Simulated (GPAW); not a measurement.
GPAW run on FeAl (Pm-3m, 2 atoms in the cell): zone-centre phonon calculation.

Method: LDA (Perdew-Wang 92), GPAW PAW datasets LDA (gpaw-data 1.0.1) (plane waves; GPAW).

```yaml
crystal:
  lattice:
    - [2.91873, 0.00000, 0.00000]
    - [0.00000, 2.91873, 0.00000]
    - [0.00000, 0.00000, 2.91873]
  atoms:
    - { symbol: Al, position: [0.50000, 0.50000, 0.50000] }
    - { symbol: Fe, position: [0.00000, 0.00000, 0.00000] }
```

Reference input (self-consistent single point, DFT LDA (Perdew-Wang 92), plane waves, GPAW PAW datasets LDA (gpaw-data 1.0.1)): mode = pw; ecut = 850 eV; xc = LDA; kpts = 9 9 9; mesh shift (steps) = 0 0 0; occupations.name = fermi-dirac; occupations.width = 0.1 eV; nbands = -6; convergence.density = 1e-05 e/electron; convergence.energy = 1e-05 eV/electron; symmetry.symmorphic = false; symmetry.tolerance = 0.0005. This run's input differs from it in these lines:

```diff
@@ -2,2 +2,3 @@
 from ase.units import GPa
+from ase.vibrations import Vibrations
 from gpaw import GPAW
@@ -17,4 +18,4 @@
             nbands=-6,
-            convergence={'density': 1e-05, 'energy': 1e-05},
-            symmetry={'symmorphic': False, 'tolerance': 0.0005},
+            convergence={'energy': 9e-05, 'density': 0.0005, 'eigenstates': 9e-09},
+            symmetry={'point_group': False},
             maxiter=120)
@@ -31 +32,6 @@
 
+vib = Vibrations(atoms, delta=0.02)
+vib.run()
+vib.summary()
+frequencies = vib.get_frequencies()
+
```

Output, abridged:

```
     iter     time        total  log10-change:
                         energy   eigst   dens
iter:   1 --:--:--   -15.019537
iter:   2 --:--:--   -15.064713   -0.11  -1.25
iter:   3 --:--:--   -15.049960   -0.84  -1.26
iter:   4 --:--:--   -15.068354   -0.98  -1.30
iter:   5 --:--:--   -15.093172   -1.19  -1.58
iter:   6 --:--:--   -15.041338   -2.49  -1.65
iter:   7 --:--:--   -15.020275   -1.97  -1.89
iter:   8 --:--:--   -15.020150   -3.49  -2.57
iter:   9 --:--:--   -15.020410c  -3.82  -3.30c
iter:  10 --:--:--   -15.020189c  -4.16  -2.97
iter:  11 --:--:--   -15.020186c  -4.48  -3.35c
iter:  12 --:--:--   -15.020197c  -4.85  -3.77c
iter:  13 --:--:--   -15.020198c  -5.09  -4.41c
iter:  14 --:--:--   -15.020199c  -5.38  -4.47c
iter:  15 --:--:--   -15.020200c  -5.74  -4.55c
   [... 5 lines left out ...]
iter:  21 --:--:--   -15.020200c  -7.26  -5.07c
iter:  22 --:--:--   -15.020200c  -7.45  -5.16c
iter:  23 --:--:--   -15.020200c  -7.72  -5.23c
iter:  24 --:--:--   -15.020200c  -7.90  -5.36c
iter:  25 --:--:--   -15.020200c  -8.06c -5.40c
Converged after 25 iterations.

Dipole moment: (-0.000000, -0.000000, -0.000000) |e|*Ang

Energy contributions relative to reference atoms: (reference = -41136.360678)

Kinetic:         +7.573188
Potential:       -4.527626
External:        +0.000000
XC:             -18.097596
Entropy (-ST):   -0.088438
Local:           +0.076053
SIC:             +0.000000
--------------------------
Free energy:    -15.064419
Extrapolated:   -15.020200

Showing only first 2 kpts
 Kpt  Band  Eigenvalues  Occupancy
  0     3      8.68711    0.39570
  0     4      8.68711    0.39570
  0     5      8.68711    0.39570
  0     6     14.69436    0.00000

  1     3      8.55128    0.97927
  1     4      8.55128    0.97927
  1     5      8.70149    0.35203
  1     6     13.14855    0.00000

Fermi level: 8.54713

No gap
   [... lines left out ...]
Free energy:    -15.063193
Fermi level: 8.54692
No gap
Free energy:    -15.063193
Fermi level: 8.54689
No gap
Free energy:    -15.063193
Fermi level: 8.54690
No gap
Free energy:    -15.063193
   [... lines left out ...]

Fermi level: 8.54687

No gap
No difference between direct/indirect transitions

Forces in eV/Ang:
  0 Al    0.00000   -0.00000    0.12234
  1 Fe    0.00000   -0.00001   -0.12257

---------------------
  #    meV     cm^-1
---------------------
  0    1.6i     12.5i
  1    0.8       6.7
  2    1.1       8.5
  3   37.5     302.2
  4   37.5     302.7
  5   37.5     302.8
---------------------
Zero-point energy: 0.057 eV
```

The run converged in 25 iterations. GPAW prints stress with tension positive. 

Summary of the result:
- Pressure = -17.69 GPa
- Zone-centre frequencies (cm⁻¹; negative means imaginary) = -13, 7, 8, 302, 303, 303. The first three are the acoustic modes, which are zero by translation: their values are numerical noise, and the imaginary one is no sign of an instability.

The starting cell has typed, rounded lattice constants, without a prior relaxation at this level. Its lattice was rescaled by up to half a per cent. Spin polarisation is off, so a ferromagnetic state was not tried. With a pressure of about -18 GPa the cell is away from its equilibrium volume at this level.

Cost on one core of a shared machine: roughly 20 min.
